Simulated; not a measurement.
# (CdSe)4/(CdTe)6 wurtzite (10-10) superlattice on CdTe (CdTe held in this type, which need not be the stable form)

A (10-10) superlattice of 4 layers of CdSe and 6 of CdTe (both in the wurtzite type), in-plane lattice that of CdTe; the cell holds Cd20Se8Te12 (CdTe held in this type, which need not be the stable form).

Computed with PBE (plane waves to 420 eV, PAW). Scalar-relativistic, without spin–orbit coupling; with elements this heavy it can move edges by tenths of an eV. Its k-point mesh 5×3×1, Fermi–Dirac width 0.01 eV.

- period: 38.50 Å
- in-plane lattice vector: 4.675 Å
- strain of bulk CdSe held on this lattice, in plane and along the normal: +6.66 and +7.14 %, then -6.32 %
- PBE gap of the superlattice over the mesh and listed points off it: 0.24 eV

```
CELL_PARAMETERS angstrom
      4.67520     0.00000     0.00000
      0.00000     7.66540     0.00000
      0.00000     0.00000    38.49661
ATOMIC_POSITIONS crystal
  Cd 0.00000 0.01502 0.00286
  Se 0.00000 0.37735 0.00404
  Cd 0.50000 0.51136 0.03217
  Se 0.50000 0.87728 0.02977
  Cd 0.50000 0.00930 0.09456
  Se 0.50000 0.37632 0.09696
  Cd 0.00000 0.50923 0.12488
  Se 0.00000 0.87556 0.12211
  Cd 0.00000 0.00923 0.18688
  Se 0.00000 0.37556 0.18965
  Cd 0.50000 0.50930 0.21720
  Se 0.50000 0.87632 0.21480
  Cd 0.50000 0.01136 0.27958
  Se 0.50000 0.37728 0.28198
  Cd 0.00000 0.51502 0.30890
  Se 0.00000 0.87735 0.30771
  Cd 0.00000 0.99152 0.37395
  Te 0.00000 0.36856 0.37732
  Cd 0.50000 0.49592 0.41176
  Te 0.50000 0.87032 0.40982
  Cd 0.50000 0.99705 0.47996
  Te 0.50000 0.37126 0.48171
  Cd 0.00000 0.49808 0.51635
  Te 0.00000 0.87233 0.51524
  Cd 0.00000 0.99850 0.58532
  Te 0.00000 0.37291 0.58637
  Cd 0.50000 0.49888 0.62127
  Te 0.50000 0.87325 0.62042
  Cd 0.50000 0.99888 0.69048
  Te 0.50000 0.37325 0.69133
  Cd 0.00000 0.49850 0.72643
  Te 0.00000 0.87291 0.72538
  Cd 0.00000 0.99808 0.79541
  Te 0.00000 0.37233 0.79651
  Cd 0.50000 0.49705 0.83179
  Te 0.50000 0.87126 0.83005
  Cd 0.50000 0.99592 0.89999
  Te 0.50000 0.37032 0.90194
  Cd 0.00000 0.49152 0.93780
  Te 0.00000 0.86856 0.93443
```
